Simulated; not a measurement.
Checking a run of the unnamed code on CaF₂ (Fm-3m, 3 atoms in the cell). The aim is a self-consistent single point with DFT, PBEsol, plane waves, PAW files made with PBE.

Input as run:

Unnamed-code input:
```yaml
# CaF2
crystal:
  lattice:
    - [0.000000, 2.810979, 2.810979]
    - [2.810979, 0.000000, 2.810979]
    - [2.810979, 2.810979, 0.000000]
  atoms:
    - { symbol: Ca, position: [0.000000, 0.000000, 0.000000] }
    - { symbol: F, position: [0.750000, 0.750000, 0.750000] }
    - { symbol: F, position: [0.250000, 0.250000, 0.250000] }
basis:
  ecutwfc: 210.0
kpoints:
  mp_grid:
    grid: [5, 5, 5]
hamiltonian:
  xc: pbesol
  pseudopotentials:
    paw: { folder: ./paw }
    kind: paw
scf:
  occupations:
    method: fixed
output:
  forces: true
  eigenvalues: true
  stress: true
```

Output, abridged:

```
WARN basis.ecutwfc = 210 eV is below the records' recommended cutoff, and the density's cutoff is lower with it unless basis.ecutrho_ratio is high enough to …
   [... lines left out ...]
Pseudopotential: F, paw, valence charge 7
Crystal: 3 atoms, lattice volume = 44.422 Å³
Basis set: ecut = 210 eV, 331 PW (Γ), exchange–correlation on 40×40×40 points (8 copies of the dense FFT grid, shifted against one another)
Bands: 16, of which v1, the nominal top of the filled ones, is band 12 counted from 1 (11 counted from 0)
Symmetry: 48 space group operations
Space group: Fm-3m (ITA 225), of the structure as read, at distance tolerance 3.5e-5 Å
k-points: 10 of 125
PAW frozen core: Ca, regenerated for the run's functional, and the local potential with it
PAW frozen core: F, regenerated for the run's functional, and the local potential with it
Initial density: superposition of atomic densities (chi_scale 0.1, normalization cell, long waves kept (reshape's long-wave potential 0.00 eV rms))
Initial wavefunctions: pseudopotential atomic-orbital guess
Eigensolver: davidson
Functional: x = pbesol(κ = 0.804, μ = 0.12345679012345678), c = pbesol(β = 0.046)
SCF iter   1: F=—  HF=-3393.890762 eV  |F-HF|=—  |Δ(HF+E_count)|=         —  Δρ=2.73e-1  dr2=2.09e1  ethr=3.10e-3  ⟨swp⟩=4.8  Hψ=802  notcnv=0  defer=9
all-band conjugate gradients solve this SCF's bands
preconditioner: auto → none
SCF iter   2: F=—  HF=-3389.953615 eV  |F-HF|=—  |Δ(HF+E_count)|=    3.94e0  Δρ=1.27e-1  dr2=6.14e0  ethr=3.10e-3  ⟨swp⟩=3.5  Hψ=489  notcnv=0  defer=12
   [... lines left out ...]
SCF iter   7: F=—  HF=-3388.045715 eV  |F-HF|=—  |Δ(HF+E_count)|=   3.23e-4  Δρ=8.31e-5  dr2=2.14e-6  ethr=4.34e-8  ⟨swp⟩=2.0  Hψ=287  notcnv=0  defer=16
SCF iter   8: F=—  HF=-3388.045714 eV  |F-HF|=—  |Δ(HF+E_count)|=   5.92e-7  Δρ=2.50e-5  dr2=2.54e-7  ethr=8.92e-9  ⟨swp⟩=3.0  Hψ=307  notcnv=0  defer=17
SCF iter   9: F=-3388.045714 eV  HF=-3388.045714 eV  |F-HF|=1.63e-9  |Δ(HF+E_count)|=   8.75e-8  Δρ=1.94e-6  dr2=1.83e-9  ethr=4.17e-10  ⟨swp⟩=6.8  Hψ=832  notcnv=0
SCF 1 converged in 9 iterations: F = -3388.045714 eV  dr2 = 1.83e-9
Free energy (F): -3388.045714 eV
Internal energy: -3388.045714 eV  (E = F + TS)
E sigma→0 (E₀):  -3388.045714 eV
Fermi energy:    2.616497 eV
--- Forces (eV/Å), atoms counted from 1 ---
  atom   1  Ca    -0.00000000    -0.00000000    -0.00000000
   [... zero for the other atoms too ...]
--- Stress (GPa, compression-positive) ---
       -4.394070      -0.000000       0.000000
        0.000000      -4.394070      -0.000000
        0.000000      -0.000000      -4.394070
  P = ⅓ Tr σ = -4.3941 GPa (-43.941 kbar)
  The stress holds the Pulay correction. Without it, at fixed plane waves, as pw.x and ABINIT print it: P = -183.1192 GPa
```

### Question
Can these results be used? Check the input.

### Answer
The run is not sound. The fault is a basis or grid far too coarse for these potentials. The error of an incomplete plane-wave basis or grid does not cancel at such settings. To fix it, restore the cutoff that the potentials need and check convergence. The run converged in 9 iterations without an error; against the sound input the free energy goes up by 4.24 eV/atom, the pressure goes from -7.39 to -4.39 GPa and the gap on the mesh goes from 6.687 to 6.277 eV. At a fixed set of plane waves, without the program's Pulay estimate, the pressure is -183.12 GPa against -7.73 GPa.

The sound input it was made from differs as follows (other fixes are possible):
```diff
-basis:
-  ecutwfc: 210.0
```

With that input, the run converged in 8 iterations: free energy E − TS (on the zero of these files) -3400.7793 eV; top of the valence band (on the code's own zero) 2.37 eV; gap on the k-point mesh 6.69 eV; pressure -7.39 GPa (DFT, PBEsol, plane waves, PAW files made with PBE).

On the sound input: the starting cell comes from a database of computed structures (which also holds hypothetical and non-ambient phases and stackings), without a prior relaxation at this level. Its lattice was rescaled by a random factor within 2.5 % of one. With a pressure of about -7 GPa the cell is away from its equilibrium volume at this level. The unnamed code's pressure includes its estimate of the finite-basis (Pulay) stress.
